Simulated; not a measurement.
Band offset of InP/ZnS (110) on AlAs by the potential line-up, from a (110) superlattice of 7 layers of InP and 7 of ZnS (both in the zinc blende type), in-plane lattice that of AlAs; the cell holds In7P7Zn7S7. Offsets are the edge of ZnS less that of InP.

Values marked by level come from PBE (plane waves to 420 eV, PAW); HSE06 (plane waves to 420 eV, PAW). Geometries and values that name no level are of the first. Scalar-relativistic, without spin–orbit coupling; PBE gaps are too small against experiment. Its k-point mesh 6×4×1, Fermi–Dirac width 0.01 eV. HSE06 ran on meshes of its own (5×4×5); its edges and gaps are taken over the mesh and over extra points off it, mostly where PBE has its edges.

```
quantity (eV)                                          InP    ZnS
---------------------------------------------------  -----  -----
valence edge over the bulk's mean potential (HSE06)  3.427  1.109
conduction edge over the same (HSE06)                4.637  3.648
```

In the superlattice the mean electrostatic potential energy in ZnS lies +1.140 eV against that in InP (PBE).

**Question.** Work out the offsets.

**Answer.** Valence: 1.109 − (3.427) + (+1.140) = -1.178 eV. Conduction: 3.648 − (4.637) + (+1.140) = +0.151 eV.
